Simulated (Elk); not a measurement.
**Converging the basis cutoff: V (Im-3m, 1 atom in the cell)**

```xyz
1
Lattice="-1.5074 1.5074 1.5074 1.5074 -1.5074 1.5074 1.5074 1.5074 -1.5074" Properties=species:S:1:pos:R:3 pbc="T T T"
V      0.0000     0.0000     0.0000
```

Computed with PBE, all-electron FP-LAPW, Elk's shipped species files, APW+lo basis with extra local orbitals in Elk.

Base settings: xctype = 20; rgkmax = 8; stype = 3; swidth = 0.00367493 Ha; ngridk = 5 5 5; gmaxvr = 16 1/bohr; nxlo = 2; lorbcnd = true; rmtscf = 0.97; lmaxi = 3.

The second cell is the first with its lattice scaled by 0.98.

The mesh stays at the base's, so the ladder's end is converged at best in this setting alone.

Only quantities that move along the ladder and can be compared are tabulated.

The starting cell has typed, rounded lattice constants, without a prior relaxation at this level. Its lattice was rescaled by up to half a per cent. Spin polarisation is off. Values depend on the basis (sphere radii, cutoffs, local orbitals), which need not be converged. Without a gap this mesh is coarse (it stands for a supercell whose shortest vector is 13 Å).

| rgkmax | free energy less the last step's (meV/atom) | energy of the compressed cell less the first (meV/atom) |
|---|---|---|
| 4.73 | 2394.37 | -95.38 |
| 5.06 | 1746.26 | -69.85 |
| 5.37 | 1273.83 | -85.75 |
| 5.66 | 906.42 | -39.60 |
| 5.93 | 660.68 | -26.64 |
| 6.2 | 462.53 | -45.86 |
| 6.69 | 193.06 | 28.63 |
| 7.16 | 89.19 | 20.41 |
| 7.59 | 45.26 | 25.32 |
| 8 | 23.54 | 26.07 |
| 8.39 | 13.06 | 25.46 |
| 8.76 | 7.49 | 25.44 |
| 9.3 | 2.97 | 26.29 |
| 9.8 | 1.57 | 26.43 |
| 10.58 | 0.65 | 26.54 |
| 11.31 | 0.29 | 26.58 |
| 12.39 | 0.00 | 26.55 |

Coarsest rgkmax that holds the energy of the compressed cell less the first within 0.2 meV/atom of the last step, with all finer ones: 9.8; the step before is off by 0.27 meV/atom.

Coarsest rgkmax that holds the free energy within 5 meV/atom of the last step, with all finer ones: 9.3; the step before is off by 7.5 meV/atom.

The energy difference between the two cells stays within 1 meV/atom of the last step's from 9.3 on, the total only from 10.58 on: much of the error is common to both cells and cancels.

Two neighbours can agree and both be off: 8.39 and 8.76 differ by 0.02 meV/atom in the energy of the compressed cell less the first, yet lie about 1.1 meV/atom from the last step.
